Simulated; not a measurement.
**A computed series for Ir: response to strain**

The parent structure is Ir in the fcc (Cu type) structure (space group Fm-3m, No. 225; relaxed with 0.1 eV smearing).

```yaml
crystal:
  lattice:
    - [0.00000, 1.93563, 1.93563]
    - [1.93563, 0.00000, 1.93563]
    - [1.93563, 1.93563, 0.00000]
  atoms:
    - { symbol: Ir, position: [0.00000, 0.00000, 0.00000] }
```

Cartesian axes are those of the cell as printed.

Strains are applied to the cell and any free atomic positions relax; under biaxial strain the out-of-plane vector relaxes too.

Method: plane-wave PAW DFT at the PBE level (unnamed code 420 eV), no spin-orbit coupling, earlier PAW set.

Candidates:
(a) uniaxial strain ε_xx = −4.76 %
(b) tensor shear ε_yz = +0.39 %
(c) biaxial strain +1.28 %, plane normal [001], relaxed out of plane
(d) tensor shear ε_xz = −0.55 %

Notes on the quantities. energy relative to the base: free energy F.

Problem. Order them by energy relative to the base, highest first.

Solution. (a) uniaxial strain ε_xx = −4.76 % (+66 meV/atom), (c) biaxial strain +1.28 %, plane normal [001], relaxed out of plane (+9.0 meV/atom), (d) tensor shear ε_xz = −0.55 % (+1.4 meV/atom), (b) tensor shear ε_yz = +0.39 % (+0.7 meV/atom)

Whether these cells are dynamically stable was not tested. The final runs are not spin-polarised.
